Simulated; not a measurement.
VZn2N3, response to strain

The reference is VZn$_{2}$N$_{3}$ (space group Cmc2_1, No. 36; a = 9.431 Å, b = 5.523 Å, c = 5.219 Å; a cell from a computed database, its experimental status unchecked). Axes: x, y, z lie along a, b, c of the conventional cell.

Strains are applied to the cell and any free atomic positions relax; under biaxial strain the out-of-plane vector relaxes too.

The values are results of plane-wave PAW DFT at the PBEsol level (unnamed code 420 eV), scalar-relativistic without spin-orbit coupling, not measurements.

Notes on the quantities. pressure: mean of the normal stresses, compression positive.

```csv
variant,shortest interatomic distance,smallest direct gap,pressure,band gap
base,3.342 bohr,1.36 eV,0.0 kbar,1.18 eV
"biaxial strain −4.58 %, plane normal [001], relaxed out of plane",3.307 bohr,1.31 eV,90.1 kbar,1.14 eV
isotropic strain −3.16 %,3.286 bohr,1.32 eV,202.7 kbar,1.14 eV
tensor shear ε_xy = +0.75 %,3.339 bohr,1.36 eV,-0.1 kbar,1.18 eV
```

Stability against distortions was not tested. Seeded moments were not kept for the base. The final runs are not spin-polarised.
